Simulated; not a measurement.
**ZnSiP2, pressure series**

The reference is ZnSiP$_{2}$ in the chalcopyrite structure (space group I-42d, No. 122; a = 5.378 Å, c = 10.466 Å).

Cell and atoms are relaxed at each pressure.

All numbers come from r2SCAN (PAW; 500 eV plane waves; no spin-orbit coupling).

| P (GPa) | V (Å³/atom) |
|---|---|
| -2.00 | 19.344 |
| -1.00 | 19.122 |
| 1.80 | 18.567 |
| 4.20 | 18.156 |
| 9.00 | 17.450 |
| 18.01 | 16.420 |
| 29.99 | 15.402 |
| 44.99 | 14.450 |
| 59.99 | 13.713 |

A third-order Birch–Murnaghan fit to these points gives V₀ = 18.91 Å³/atom, B₀ = 95 GPa and B₀′ = 4.2. At pressure 60 GPa the volume is 72.5 % of V₀.

Between the base and pressure 9 GPa the gap moves from 1.55 eV to 1.36 eV, a mean slope of -22 meV/GPa.

Load acts through the strain it causes; cell and atoms are relaxed under it. Whether these cells are dynamically stable was not tested. Competing high-pressure phases were not computed.
